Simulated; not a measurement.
Defect migration in epsilon TaN: interstitial H, neutral cell. These are PBE, PAW (plane waves to 420 eV) values and carry that method's errors.

Cell of 72 host sites held at the relaxed PBE lattice; a 2×2×3 k-point mesh shifted by half a step along c; Fermi-Dirac width 0.10 eV, spin-restricted; finite-size errors left in. Energies are static. Spin-orbit coupling is left out. Sites that were not tried may lie lower.

Barriers: single points on a 4×4×4 k-point mesh shifted by half a step along c at the bands' geometries (they differ from the bands' own by up to 0.06 eV, and are uncertain by about as much).

The step: H moves alone to another site; the atom moves 2.08 Å along (0.23, 0.46, 0.00) of the unit cell; the moving atom starts with neighbours 4 N at 2.32, 2 N at 2.45; 2 Ta at 1.93, 2 Ta at 2.11 Å and ends with 4 N at 2.32, 2 N at 2.45; 2 Ta at 1.93, 2 Ta at 2.11 Å.

### Question
Estimate the migration barrier of this step that PBE, PAW returns for this input.

### Answer
0.82 eV, the same both ways. At the saddle the moving atom has neighbours 2 N at 1.99; 2 Ta at 1.73 Å. The saddle point's order was not checked, and it lies on a symmetry element of the cell, where a band can be held.
